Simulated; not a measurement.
A computed series for ZnSnP2: response to strain

The reference is ZnSnP2 in the chalcopyrite structure (space group I-42d, No. 122; a = 5.702 Å, c = 11.436 Å). Axes: x, y, z lie along a, b, c of the conventional cell.

Strains are applied to the cell and any free atomic positions relax; under biaxial strain the out-of-plane vector relaxes too.

The values are results of PBE (PAW; 420 eV plane waves; no spin-orbit coupling), not measurements.

Candidates:
(a) uniaxial strain ε_zz = −0.45 %
(b) biaxial strain +4.05 %, plane normal [001], relaxed out of plane
(c) isotropic strain −3.56 %

Notes on the quantities. energy relative to the base: free energy F.

Problem. Order them by energy relative to the base, highest first.

Solution. (c) isotropic strain −3.56 % (+61 meV/atom), (b) biaxial strain +4.05 %, plane normal [001], relaxed out of plane (+22 meV/atom), (a) uniaxial strain ε_zz = −0.45 % (+0.1 meV/atom)

No phonon test of stability was made.
